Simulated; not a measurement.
# How far PBE and r2SCAN part for HgSe, Hg → Be

Start from HgSe in the zinc blende structure (space group F-43m, No. 216; a = 6.260 Å).

(Cell as relaxed with PBE.)

Levels (PAW): PBE (420 eV, scalar-relativistic without spin-orbit coupling); r2SCAN (500 eV, no spin-orbit coupling).

Each level relaxes its own structure.

```tsv
base	PBE	r2SCAN
volume per atom	30.66 Å³	29.55 Å³
lattice parameter a	6.260 Å	6.183 Å
band gap	zero	zero
```

The change: Be takes the place of Hg on all its sites; the structure is relaxed again.

```json
[
 {"quantity": "shortest interatomic distance", "PBE": "2.242 Å", "r2SCAN": "…"},
 {"quantity": "band gap", "PBE": "2.67 eV", "r2SCAN": "…"}
]
```

**Question.** Given the PBE results, estimate those of r2SCAN.

**Answer.** 
- shortest interatomic distance, r2SCAN: 2.235 Å
- band gap, r2SCAN: 3.12 eV

PBE's shortest interatomic distance lies 0.007 Å above r2SCAN's (0.3 %); PBE's band gap lies 0.45 eV below r2SCAN's. Neither level is exact; r2SCAN is the comparison here, not a measurement.

Spin-orbit coupling, missing from the scalar runs, can matter with Hg. Whether these cells are dynamically stable was not tested. The final runs are not spin-polarised. A zero or small gap of HgSe can be the functional's error rather than a property of the material.
